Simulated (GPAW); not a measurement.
GPAW run on PbO2 (P1, 6 atoms in the cell): self-consistent single point.

Method of the run: PBE, GPAW PAW datasets PBE (gpaw-data 1.0.1) (plane waves; GPAW).

The change in words: atoms moved at random. Reference geometry:
```
CELL_PARAMETERS angstrom
      4.96000     0.00000     0.00000
      0.00000     4.96000     0.00000
      0.00000     0.00000     3.39000
ATOMIC_POSITIONS crystal
  Pb 0.00000 0.00000 0.00000
  Pb 0.50000 0.50000 0.50000
  O  0.30700 0.30700 0.00000
  O  0.80700 0.19300 0.50000
  O  0.19300 0.80700 0.50000
  O  0.69300 0.69300 0.00000
```

Reference input (self-consistent single point, DFT PBE, plane waves, GPAW PAW datasets PBE (gpaw-data 1.0.1)): mode = pw; ecut = 950 eV; xc = PBE; kpts = 5 5 7; mesh shift (steps) = 0 0 0; occupations.name = methfessel-paxton; occupations.width = 0.1 eV; occupations.order = 0; nbands = -10; convergence.density = 1e-05 e/electron; convergence.energy = 1e-05 eV/electron; symmetry.symmorphic = false. This run's input differs from it in these lines:

```diff
@@ -8,8 +8,8 @@
                     [0.000000, 0.000000, 3.390000]],
-              scaled_positions=[[0.000000, 0.000000, 0.000000],
-                                [0.500000, 0.500000, 0.500000],
-                                [0.307000, 0.307000, 0.000000],
-                                [0.807000, 0.193000, 0.500000],
-                                [0.193000, 0.807000, 0.500000],
-                                [0.693000, 0.693000, 0.000000]],
+              scaled_positions=[[-0.001332, 0.002262, 0.002203],
+                                [0.501220, 0.499137, 0.492546],
+                                [0.305238, 0.303465, 0.015457],
+                                [0.821628, 0.200448, 0.479034],
+                                [0.185902, 0.799579, 0.514719],
+                                [0.687343, 0.695108, -0.003959]],
               pbc=True)
```

Output, abridged:

```
     iter     time        total  log10-change:
                         energy   eigst   dens
iter:   1 --:--:--   -38.736988
iter:   2 --:--:--   -37.194864   -0.71  -0.89
iter:   3 --:--:--   -33.379957   -0.44  -0.95
iter:   4 --:--:--   -33.658502   -0.63  -1.31
iter:   5 --:--:--   -33.310396   -1.84  -1.52
   [... 2 lines left out ...]
iter:   8 --:--:--   -33.315509   -3.55  -2.47
iter:   9 --:--:--   -33.316821   -4.29  -2.68
iter:  10 --:--:--   -33.315847   -3.91  -2.70
iter:  11 --:--:--   -33.315829   -4.78  -3.45
iter:  12 --:--:--   -33.315824c  -6.15  -3.60
iter:  13 --:--:--   -33.315815c  -5.75  -3.63
iter:  14 --:--:--   -33.315812c  -6.46  -3.70
iter:  15 --:--:--   -33.315814c  -6.73  -3.75
iter:  16 --:--:--   -33.315811c  -6.74  -3.78
iter:  17 --:--:--   -33.315811c  -8.20c -4.01
iter:  18 --:--:--   -33.315809c  -6.70  -4.06
iter:  19 --:--:--   -33.315810c  -8.09c -4.45
iter:  20 --:--:--   -33.315810c  -7.51c -4.52
iter:  21 --:--:--   -33.315810c  -8.65c -4.76
iter:  22 --:--:--   -33.315810c  -8.00c -4.89
iter:  23 --:--:--   -33.315810c  -9.12c -5.25c
Converged after 23 iterations.

Dipole moment: (0.364529, -0.449250, -1.423306) |e|*Ang

Energy contributions relative to reference atoms: (reference = -1142712.335933)

Kinetic:        +81.328941
Potential:      -72.919511
External:        +0.000000
XC:             -42.012020
Entropy (-ST):   -0.000892
Local:           +0.287226
SIC:             +0.000000
--------------------------
Free energy:    -33.316256
Extrapolated:   -33.315810

Showing only first 2 kpts
 Kpt  Band  Eigenvalues  Occupancy
  0    24      4.58509    2.00000
  0    25      4.70808    2.00000
  0    26      5.23883    0.68993
  0    27      9.63294    0.00000

  1    24      4.64744    2.00000
  1    25      5.10190    1.87581
  1    26      5.80986    0.00000
  1    27      9.77698    0.00000

Fermi level: 5.21062

Gap: 0.130 eV
Transition (v -> c):
   [... lines left out ...]
Direct gap: 0.428 eV
   [... lines left out ...]
  0 Pb    0.22029   -0.57417   -0.41503
  1 Pb   -0.14342   -0.03164    0.64973
  2 O     0.34324    0.10549   -0.66001
  3 O    -0.53210    0.34276    0.84956
  4 O     0.03508    0.01087   -0.29093
  5 O     0.07717    0.14658   -0.13339

Stress tensor:
    -0.045791    -0.001791     0.003377
    -0.001791    -0.044718    -0.008765
     0.003377    -0.008765    -0.054246
Stress (GPa, Voigt): [-7.3365 -7.1646 -8.6912 -1.4044  0.541  -0.2869]
```

The run converged in 23 iterations. GPAW prints stress with tension positive. Against the reference run the free energy rises by 13.9 meV/atom and the largest force goes from 0.014 to 1.059 eV/Å.

At such cutoffs GPAW's stress carries a finite-basis (Pulay) error, which enters relaxed cells too; its log prints stress with tension positive.

The starting cell has typed, rounded lattice constants, without a prior relaxation at this level. For this run, on top of that: atoms moved at random. Spin-orbit coupling is off. Forces in this geometry exceed 1 eV/Å. The run gives no clean gap (levels at the Fermi energy touch, overlap or are partly filled at this smearing), which alone does not show that the compound is a metal. The log's line on a gap gives a spacing of levels on this mesh, which the program prints for metals too.

Cost on one core of a shared machine: roughly 6 min.
